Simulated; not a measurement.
Phonon-limited resistivity of LuIn$_{3}$ (Pm-3m) against temperature in μΩ·cm, PBEsol, DFPT electron-phonon coupling, linearised Boltzmann equation, harmonic crystal at a fixed cell.

```json
[
 {"T": "50 K", "ρ": "1.15"},
 {"T": "77 K", "ρ": "(withheld)"},
 {"T": "100 K", "ρ": "(withheld)"},
 {"T": "150 K", "ρ": "5.6"},
 {"T": "200 K", "ρ": "7.7"},
 {"T": "250 K", "ρ": "9.7"},
 {"T": "273 K", "ρ": "10.6"},
 {"T": "300 K", "ρ": "11.7"}
]
```

Some entries are withheld; supply them.


- 77 K, ρ: 2.4
- 100 K, ρ: 3.5

A metal at this level (no band gap). Only scattering by harmonic phonons is included (no impurities, grain boundaries, electron-electron scattering or thermal expansion). Spin-orbit coupling is left out, which matters with elements this heavy. Halving the electron mesh (20x20x20) moves the resistivity by up to 8 %. Smearing 0.20 eV; phonons on a 3x3x3 q mesh, which this run doesn't test and which matters most at low temperature.

Formula and space group known from diffraction (Crystallography Open Database), not checked to be the room-temperature form: LuIn3 (Pm-3m).
